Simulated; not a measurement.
Cost and result by functional for the ionisation potential of the (10-1) surface of monoclinic ZrO2 in its 1x1 cell (cut with top plane O + Zr, bottom plane O + Zr), relaxed from an ideal cut (the real face may reconstruct), outermost plane spacing 0.17 Å in the ideal cut (one of several cuts of this face), with 1 Zr a cell over the bulk's ratio (in the relaxation O ended outermost), in the program (plane waves, PAW). Single points on the PBE structure, on one kind of machine; costs are rough ratios of the slab run's core time (references not counted) to the cheapest single point. r2SCAN's cost holds its higher cutoff (500 against 420 eV). Differences are taken against r2SCAN for comparison alone: no measured value is at hand, so the table doesn't rank accuracy.

Slab: 34 atoms, O22Zr12, 10.6 Å thick at the start; k 5x4x1, smearing 0.025 eV, dipole-corrected; all atoms relaxed; symmetry of the start imposed; no spin (no spin-polarised run to compare, though such a face may carry moments), no spin-orbit, no U. Its gap by band count is narrow, 0.13 eV on this mesh, and the smearing reaches across it. These notes are the PBE run's.

| functional | relative cost | ionisation potential (eV) | less r2SCAN (eV) |
|---|---|---|---|
| LDA | 1 | 7.32 | -0.42 |
| PBEsol | 1 | 7.16 | -0.58 |
| RPBE | 1 | 7.13 | -0.62 |
| r2SCAN | 3 | 7.74 | 0.00 |
| PBE (the relaxed run's value) | – | 7.19 | -0.55 |

The values span 0.62 eV, while the single points' costs differ by a factor of roughly 3. Differences are of unrounded values.

The program is a quantum-chemistry and plane-wave code.
